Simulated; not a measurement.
A self-consistent single point of Cd (P1, 4 atoms in the cell) with the unnamed code.

Method of the run: PBE (plane waves, PAW; the unnamed code).

The change in words: atoms moved at random. Reference geometry:
```yaml
crystal:
  lattice:
    - [3.18870, 0.00000, 0.00000]
    - [-1.59435, 2.76150, 0.00000]
    - [0.00000, 0.00000, 10.25967]
  atoms:
    - { symbol: Cd, position: [0.00000, 0.00000, 0.00000] }
    - { symbol: Cd, position: [0.00000, 0.00000, 0.50000] }
    - { symbol: Cd, position: [0.33333, 0.66667, 0.25000] }
    - { symbol: Cd, position: [0.66667, 0.33333, 0.75000] }
```

Reference input (self-consistent single point, DFT, PBE, plane waves, default PAW files): kpoints.mp_grid.grid = 8 8 3; hamiltonian.xc = pbe; hamiltonian.pseudopotentials = {kind: paw} (the program's default PAW files); scf.occupations.method = gaussian; scf.occupations.width = 0.0073 Ry. This run's input differs from it in these lines:

Unnamed-code input:
```diff
@@ -7,6 +7,6 @@
   atoms:
-    - { symbol: Cd, position: [0.00000000, 0.00000000, 0.00000000] }
-    - { symbol: Cd, position: [0.00000000, 0.00000000, 0.50000000] }
-    - { symbol: Cd, position: [0.33333300, 0.66666700, 0.25000000] }
-    - { symbol: Cd, position: [0.66666700, 0.33333300, 0.75000000] }
+    - { symbol: Cd, position: [-0.00815300, -0.00327800, 0.00176200] }
+    - { symbol: Cd, position: [-0.01428600, -0.01334400, 0.49701400] }
+    - { symbol: Cd, position: [0.35468100, 0.65903800, 0.25020700] }
+    - { symbol: Cd, position: [0.66775700, 0.35758400, 0.75101700] }
 kpoints:
```

Output, abridged:

```
SCF iter   1: F=—  HF=-33017.819958 eV  |F-HF|=—  |Δ(HF+E_count)|=         —  Δρ=7.33e-4  dr2=5.14e-4  ethr=1.77e-3  ⟨swp⟩=6.4  Hψ=16188  notcnv=0  defer=30
all-band conjugate gradients solve this SCF's bands
preconditioner: auto → Kerker (q_TF=auto, 2.674 Å⁻¹)
SCF iter   2: F=—  HF=-33017.820934 eV  |F-HF|=—  |Δ(HF+E_count)|=   9.75e-4  Δρ=4.83e-4  dr2=2.61e-4  ethr=6.43e-7  ⟨swp⟩=2.7  Hψ=9434  notcnv=0  defer=38
SCF iter   3: F=—  HF=-33017.821079 eV  |F-HF|=—  |Δ(HF+E_count)|=   1.45e-4  Δρ=1.00e-4  dr2=2.01e-5  ethr=3.26e-7  ⟨swp⟩=2.0  Hψ=4968  notcnv=0  defer=38
SCF iter   4: F=—  HF=-33017.821101 eV  |F-HF|=—  |Δ(HF+E_count)|=   2.20e-5  Δρ=4.39e-5  dr2=2.44e-6  ethr=2.51e-8  ⟨swp⟩=2.1  Hψ=5131  notcnv=0  defer=38
SCF iter   5: F=—  HF=-33017.821101 eV  |F-HF|=—  |Δ(HF+E_count)|=   1.59e-7  Δρ=1.84e-5  dr2=4.98e-7  ethr=3.05e-9  ⟨swp⟩=2.0  Hψ=7121  notcnv=0  defer=38
SCF iter   6: F=-33017.821101 eV  HF=-33017.821101 eV  |F-HF|=4.28e-8  |Δ(HF+E_count)|=  6.55e-10  Δρ=4.75e-6  dr2=6.72e-8  ethr=1.25e-10  ⟨swp⟩=6.2  Hψ=19828  notcnv=0
SCF 1 converged in 6 iterations: F = -33017.821101 eV  dr2 = 6.72e-8
Free energy (F): -33017.821101 eV
Internal energy: -33017.812261 eV  (E = F + TS)
E sigma→0 (E₀):  -33017.816681 eV
Entropy (-TS):   -0.008840 eV (-2.210 meV/atom)
Fermi energy:    13.838106 eV
--- Forces (eV/Å), atoms counted from 1 ---
  atom   1  Cd     0.01711963     0.01483542    -0.03765207
  atom   2  Cd     0.02194480     0.02518807     0.09772680
  atom   3  Cd    -0.03453080    -0.01221206    -0.02296133
  atom   4  Cd    -0.00453325    -0.02781125    -0.03711349
--- Stress (GPa, compression-positive) ---
        0.257871      -0.343541       0.006056
       -0.343541      -0.260399       0.007071
        0.006056       0.007071       0.076662
  P = ⅓ Tr σ = 0.0247 GPa (0.247 kbar)
  The stress holds the Pulay correction. Without it, at fixed plane waves, as pw.x and ABINIT print it: P = -0.0351 GPa
```

The run converged in 6 iterations. Against the reference run the free energy goes up by 1.3 meV/atom, the pressure moves little (-0.03 to 0.02 GPa) and the largest force goes from 0.000 to 0.103 eV/Å.

The starting cell was generated: these elements placed on a structure prototype, without a prior relaxation; it need not be a known phase or ordering of this composition. Its lattice was rescaled by a random factor within 2.5 % of one. For this run, on top of that: atoms moved at random. The unnamed code's pressure includes its estimate of the finite-basis (Pulay) stress.
